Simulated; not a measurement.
**Hypothetical diamond Zr, thickness series**

Consider Zr in the diamond structure (space group Fd-3m, No. 227; a = 6.2783 Å; a hypothetical phase, not in the database extracts checked). Axes: x, y, z lie along the cube axes.

Free-standing slabs (2 atom(s) a layer) normal to [110] with 15 Å of vacuum; in-plane cell held at bulk, atoms relaxed. On relaxing, the 4-layer slab collapsed into two nearly flat planes, so it is no longer a slab of the diamond structure. The 5- and 6-layer slabs also contracted strongly and their inner layers rearranged, so they have lost the diamond structure too.

Level of theory: PBE/PAW, spin-orbit coupling left out.

Notes on the quantities. layer's space group: with vacuum.

```csv
change,shortest interatomic distance,thickness between the outermost nuclei,layer's space group
base,2.719 Å,–,–
1 layer,2.495 Å,–,Pmma (No. 51)
2 layers,2.454 Å,2.14 Å,Pmna (No. 53)
3 layers,[?],3.67 Å,Pmma (No. 51)
4 layers,2.718 Å,2.69 Å,Cmme (No. 67)
5 layers,[?],6.76 Å,Pmma (No. 51)
6 layers,[?],7.82 Å,Pmna (No. 53)
```

Q: What belongs in the blanks?

A: 
- 3 layers, shortest interatomic distance: 2.460 Å
- 5 layers, shortest interatomic distance: 2.524 Å
- 6 layers, shortest interatomic distance: 2.561 Å

No phonon test of stability was made. The final runs are not spin-polarised. Magnetic states were not tried.
